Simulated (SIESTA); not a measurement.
SIESTA run on Sr₃P₂ (Pm-3m, 5 atoms in the cell): relaxation of cell and atoms.

Computed with GGA PBEsol, numerical atomic orbitals DZP, PseudoDojo PBEsol standard norm-conserving potentials (rewritten from UPF to PSML) run with SIESTA.

```
Sr3P2
1.0
    5.67000     0.00000     0.00000
    0.00000     5.67000     0.00000
    0.00000     0.00000     5.67000
Sr P
3 2
Direct
  0.00000   0.50000   0.50000
  0.50000   0.00000   0.50000
  0.50000   0.50000   0.00000
  0.00000   0.00000   0.00000
  0.50000   0.50000   0.50000
```

Reference input (self-consistent single point, DFT, GGA PBEsol, numerical atomic orbitals DZP, PseudoDojo PBEsol standard norm-conserving potentials (rewritten from UPF to PSML)): XC.functional = GGA; XC.authors = PBEsol; potentials = PseudoDojo PBEsol standard; PAO.BasisSize = DZP; PAO.EnergyShift = 0.01 Ry; MeshCutoff = 350 Ry; kgrid.MonkhorstPack = 6 6 6; OccupationFunction = FD; ElectronicTemperature = 0.136 eV; MaxSCFIterations = 150; SCF.Mixer.Method = Broyden; SCF.Mixer.Weight = 0.2. This run's input differs from it in these lines:

```diff
@@ -44,2 +44,7 @@
 Diag.ParallelOverK           true
+MD.TypeOfRun                 CG
+MD.Steps                     40
+MD.MaxForceTol               0.02 eV/Ang
+MD.VariableCell              true
+MD.MaxStressTol              0.05 GPa
 WriteForces                  true
```

The program printed (abridged):

```
        iscf     Eharris(eV)        E_KS(eV)     FreeEng(eV)     dDmax    Ef(eV) dHmax(eV)
   scf:    1    -3147.639440    -3162.205065    -3162.211639  1.632334 -4.424800  6.079671
   scf:    2    -3166.472932    -3164.600135    -3164.612740  0.170784 -4.002569  3.489454
   scf:    3    -3165.823048    -3165.443131    -3165.460081  0.155528 -3.662565  0.751916
   scf:    4    -3165.477292    -3165.462465    -3165.479076  0.016387 -3.682236  0.516418
   scf:    5    -3165.479901    -3165.472202    -3165.489635  0.028067 -3.680230  0.065903
   [... 6 lines left out ...]
   scf:   12    -3165.472492    -3165.472493    -3165.489899  0.000072 -3.685902  0.000290
   scf:   13    -3165.472492    -3165.472492    -3165.489899  0.000035 -3.685898  0.000191
   scf:   14    -3165.472492    -3165.472492    -3165.489899  0.000015 -3.685897  0.000135
   scf:   15    -3165.472492    -3165.472492    -3165.489899  0.000005 -3.685896  0.000101
SCF Convergence by DM+H criterion
max |DM_out - DM_in|         :     0.0000045602
max |H_out - H_in|      (eV) :     0.0001012441
SCF cycle converged after 15 iterations

Using DM_out to compute the final energy and forces

siesta: E_KS(eV) =            -3165.4725

siesta: E_KS - E_eggbox =     -3165.4725

siesta: Atomic forces (eV/Ang):
     1   -0.000000   -0.000000   -0.000000
     2   -0.000000   -0.000000   -0.000000
     3   -0.000000   -0.000000   -0.000000
     4   -0.000000   -0.000000   -0.000000
     5   -0.000000   -0.000000   -0.000000
   Tot   -0.000000   -0.000000   -0.000000
   Max    0.000000
   Res    0.000000    sqrt( Sum f_i^2 / 3N )
   Max    0.000000    constrained

Stress tensor Voigt[x,y,z,yz,xz,xy] (kbar):      -31.51      -31.51      -31.51       -0.00       -0.00       -0.00
   [... lines left out ...]
siesta: Pressure (static):         31.50527431  kBar
siesta: Pressure (total):         31.50527431  kBar
No target stress found, assuming hydrostatic MD.TargetPressure.
Target stress (kBar)
outcell: Cell volume (Ang**3)        :    196.5504
        iscf     Eharris(eV)        E_KS(eV)     FreeEng(eV)     dDmax    Ef(eV) dHmax(eV)
siesta: Pressure (static):         -0.28194627  kBar
siesta: Pressure (total):         -0.28194627  kBar
outcell: Cell volume (Ang**3)        :    196.5504
siesta: FreeEng =     -3165.620906
   [... lines left out ...]
siesta:     0.000176    0.000000    0.000000
siesta:     0.000000    0.000176    0.000000
siesta:     0.000000    0.000000    0.000176

siesta: Cell volume =        196.550384 Ang**3

siesta: Pressure (static):
siesta:                Solid            Molecule  Units
siesta:          -0.00000192         -0.00000192  Ry/Bohr**3
siesta:          -0.00017598         -0.00017598  eV/Ang**3
siesta:          -0.28194627         -0.28194540  kBar
```

The run converged. 

Summary of the result:
* **Free energy E − TS**: -3165.6209 eV
* **Fermi level (on the code's own zero)**: -3.56 eV
* **Pressure**: -0.03 GPa
* **Final cell**: a = 5.8142 Å, b = 5.8142 Å, c = 5.8142 Å, α = 90.00°, β = 90.00°, γ = 90.00°
* **Final volume per atom**: 39.31 Å³
* **Relaxation steps**: 4

The starting cell comes from a database of computed structures (which also holds hypothetical and non-ambient phases and stackings), without a prior relaxation at this level. All atoms sit on sites where the cubic symmetry makes the forces vanish, so only the cell length relaxed, and the run does not show whether the structure is stable against distortions that lower the symmetry. Values carry the incompleteness of an atom-centred basis. The run gives no clean gap (levels at the Fermi energy touch, overlap or are partly filled at this smearing), which alone does not show that the compound is a metal.

Cost on one core of a shared machine: roughly 2 min.
